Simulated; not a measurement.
A bare Ru wire along [0001], 13 atoms a period, off equilibrium:

```yaml
crystal:
  lattice:
    - [16.50000, 0.00000, 0.00000]
    - [0.00000, 16.50000, 0.00000]
    - [0.00000, 0.00000, 4.29000]
  atoms:
    - { symbol: Ru, position: [0.33515, 0.52379, 0.00000] }
    - { symbol: Ru, position: [0.33515, 0.61897, 0.50000] }
    - { symbol: Ru, position: [0.41758, 0.38103, 0.00000] }
    - { symbol: Ru, position: [0.41758, 0.47621, 0.50000] }
    - { symbol: Ru, position: [0.41758, 0.66656, 0.00000] }
    - { symbol: Ru, position: [0.50000, 0.33344, 0.50000] }
    - { symbol: Ru, position: [0.50000, 0.52379, 0.00000] }
    - { symbol: Ru, position: [0.50000, 0.61897, 0.50000] }
    - { symbol: Ru, position: [0.58242, 0.38103, 0.00000] }
    - { symbol: Ru, position: [0.58242, 0.47621, 0.50000] }
    - { symbol: Ru, position: [0.58242, 0.66656, 0.00000] }
    - { symbol: Ru, position: [0.66485, 0.52379, 0.00000] }
    - { symbol: Ru, position: [0.66485, 0.61897, 0.50000] }
```

All values below come from PBE (plane waves to 420 eV, PAW). Mesh 1×1×14. No spin polarisation, so a magnetic state wasn't tested. Isolated but for its images some 11 Å away. An idealised model, cut from the bulk lattice. Fermi–Dirac width 0.05 eV.

**Question.** What forces act on the atoms (eV/Å, in the order given)?

**Answer.** 
```json
[
 {"atom": "Ru1", "Fx": "1.600", "Fy": "0.385", "Fz": "0.000"},
 {"atom": "Ru2", "Fx": "1.579", "Fy": "-0.912", "Fz": "0.000"},
 {"atom": "Ru3", "Fx": "1.134", "Fy": "1.193", "Fz": "0.000"},
 {"atom": "Ru4", "Fx": "-0.157", "Fy": "-0.091", "Fz": "0.000"},
 {"atom": "Ru5", "Fx": "0.467", "Fy": "-1.578", "Fz": "0.000"},
 {"atom": "Ru6", "Fx": "0.000", "Fy": "1.824", "Fz": "0.000"},
 {"atom": "Ru7", "Fx": "0.000", "Fy": "-0.001", "Fz": "0.000"},
 {"atom": "Ru8", "Fx": "0.000", "Fy": "0.182", "Fz": "0.000"},
 {"atom": "Ru9", "Fx": "-1.134", "Fy": "1.193", "Fz": "0.000"},
 {"atom": "Ru10", "Fx": "0.157", "Fy": "-0.091", "Fz": "0.000"},
 {"atom": "Ru11", "Fx": "-0.467", "Fy": "-1.578", "Fz": "0.000"},
 {"atom": "Ru12", "Fx": "-1.600", "Fy": "0.385", "Fz": "0.000"},
 {"atom": "Ru13", "Fx": "-1.579", "Fy": "-0.912", "Fz": "0.000"}
]
```
